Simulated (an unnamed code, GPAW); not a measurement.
An unnamed-code input for a self-consistent single point of Mg₃Zn (Pm-3m, 4 atoms in the cell) (DFT, LDA (PW92), plane waves, PAW files made with PBE):

Unnamed-code input:
```yaml
# Mg3Zn
crystal:
  lattice:
    - [4.190010, 0.000000, 0.000000]
    - [0.000000, 4.190010, 0.000000]
    - [0.000000, 0.000000, 4.190010]
  atoms:
    - { symbol: Mg, position: [0.500000, 0.500000, 0.000000] }
    - { symbol: Mg, position: [0.000000, 0.500000, 0.500000] }
    - { symbol: Mg, position: [0.500000, 0.000000, 0.500000] }
    - { symbol: Zn, position: [0.000000, 0.000000, 0.000000] }
basis:
  ecutwfc: 420.0
kpoints:
  mp_grid: { grid: [6, 6, 6] }
hamiltonian:
  xc: lda
  pseudopotentials: { paw: { folder: ./paw }, kind: paw }
scf:
  occupations: { method: fermi_dirac, width: 0.05 }
output:
  forces: true
  eigenvalues: true
  stress: true
```

Question: Write the same calculation as an input for GPAW.

Answer: This is the input that was run; spellings and numerical settings could be chosen otherwise.

```python
from ase import Atoms
from ase.units import GPa
from gpaw import GPAW, PW, FermiDirac

atoms = Atoms(['Mg', 'Mg', 'Mg', 'Zn'],
              cell=[[4.190010, 0.000000, 0.000000],
                    [0.000000, 4.190010, 0.000000],
                    [0.000000, 0.000000, 4.190010]],
              scaled_positions=[[0.500000, 0.500000, 0.000000],
                                [0.000000, 0.500000, 0.500000],
                                [0.500000, 0.000000, 0.500000],
                                [0.000000, 0.000000, 0.000000]],
              pbc=True)

calc = GPAW(mode=PW(850),
            xc='LDA',
            kpts={'size': (6, 6, 6), 'gamma': True},
            occupations=FermiDirac(0.05),
            nbands=-8,
            convergence={'bands': -6},
            symmetry={'symmorphic': False, 'tolerance': 0.0005},
            maxiter=120,
            txt='-')

atoms.calc = calc

energy = atoms.get_potential_energy()
print('Energy (eV):', round(energy, 6))
forces = atoms.get_forces()
print('Forces (eV/Ang):')
print(forces.round(5))
stress = atoms.get_stress()
print('Stress (GPa, Voigt):', (stress / GPa).round(4))
```

Basis, cutoffs, solver keys and any potentials are the target program's own. This input uses DFT LDA (Perdew-Wang 92), plane waves, GPAW PAW datasets LDA (gpaw-data 1.0.1). LDA parametrisations can differ slightly between programs. Both were run: pressure 1.28 GPa in the unnamed code and 1.28 in GPAW. The unnamed code's pressure is the one without its finite-basis correction.

On the unnamed code: the starting cell comes from a database of computed structures (which also holds hypothetical and non-ambient phases and stackings), without a prior relaxation at this level. For this run, on top of that: lattice scaled by 0.98.

On GPAW: the starting cell comes from a database of computed structures (which also holds hypothetical and non-ambient phases and stackings), without a prior relaxation at this level. For this run, on top of that: lattice scaled by 0.98.
